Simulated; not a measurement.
Zn2SnO4, pressure series

Take Zn₂SnO₄ in the spinel structure (space group Fd-3m, No. 227; a = 8.6367 Å; a hypothetical normal spinel with all Sn on tetrahedral and all Zn on octahedral sites, whereas real Zn₂SnO₄ is an inverse spinel) as the base.

Cell and atoms are relaxed at each pressure.

Computed with plane-wave PAW DFT at the PBEsol level (unnamed code 420 eV), spin-orbit coupling left out.

Candidates:
(a) pressure 5 GPa
(b) pressure 3 GPa
(c) pressure 10 GPa
(d) pressure 0.3 GPa
(e) pressure −2 GPa

For the base:

- Band gap: 0.44 eV

Question: Order them by band gap, lowest first.

Answer: (e) pressure −2 GPa (0.41 eV), (d) pressure 0.3 GPa (0.45 eV), (b) pressure 3 GPa (0.49 eV), (a) pressure 5 GPa (0.52 eV), (c) pressure 10 GPa (0.59 eV)

Load acts through the strain it causes; cell and atoms are relaxed under it. Stability against distortions was not tested. No other phases were tried under pressure.
